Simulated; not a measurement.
A set of related cells and their size of the site moment on V.

Cell A: KV2Se2O (P4/mmm), 6 atoms in the cell, strained: lattice held at the given values; this is a structure built by hand that this text hasn't matched to a measured one; metallic (partly filled levels) with PBE; spin state with PBE: moments up on 1 and down on 1 atoms, net moment 0.0 μB a cell, k-point mesh 8×8×4 on the run's own vectors.
```
KV2OSe2
1.0
    3.97000     0.00000     0.00000
    0.00000     3.97000     0.00000
    0.00000     0.00000     7.35000
V Se O K
2 2 1 1
Direct
  0.00000   0.50000   0.00000
  0.50000   0.00000   0.00000
  0.00000   0.00000   0.23456
  0.00000   0.00000   0.76544
  0.50000   0.50000   0.00000
  0.50000   0.50000   0.50000
```
Directions of the spins with PBE, in the order of the atoms (0 for none): + - 0 0 0 0.

Cell B: V2Se2O (P4/mmm), 5 atoms in the cell, strained: lattice held at the given values; this is a structure built by hand that this text hasn't matched to a measured one; metallic (partly filled levels) with PBE; spin state with PBE: moments up on 1 and down on 1 atoms, net moment 0.0 μB a cell, k-point mesh 8×8×4 on the run's own vectors.
```yaml
crystal:
  lattice:
    - [3.97000, 0.00000, 0.00000]
    - [0.00000, 3.97000, 0.00000]
    - [0.00000, 0.00000, 7.00000]
  atoms:
    - { symbol: V, position: [0.00000, 0.50000, 0.00000] }
    - { symbol: V, position: [0.50000, 0.00000, 0.00000] }
    - { symbol: Se, position: [0.00000, 0.00000, 0.24129] }
    - { symbol: Se, position: [0.00000, 0.00000, 0.75871] }
    - { symbol: O, position: [0.50000, 0.50000, 0.00000] }
```
Directions of the spins with PBE, in the order of the atoms (0 for none): + - 0 0 0.

All numbers come from an electronic-structure code, plane waves with PAW, the program's default PAW set, cutoff 420 eV, 500 eV for r2SCAN. The structures are at rest with PBE+D3(BJ), within the held lattices; other levels are single points on them. Neutral cells; Fermi-Dirac smearing of at most 0.05 eV in the solids, energies taken to zero width. The lattices are those relaxed with PBE+D3(BJ) or held as stated, so at other levels the solids can be strained, which adds to the spread. Cells are local rest points, mostly with their start's symmetry. The d electrons get no Hubbard U. No search over spin orders was made beyond those shown. A dispersion term ran beside these levels; it doesn't touch the electrons. Spin density integrated in a sphere around each atom; mean over the atoms, with the range where they differ.

Values (μB):

```tsv
system	PBE	r2SCAN
A	1.36	1.60
B	1.08	1.33
```

With PBE the value of A exceeds that of B by 0.28 μB. With r2SCAN the value of A exceeds that of B by 0.27 μB.
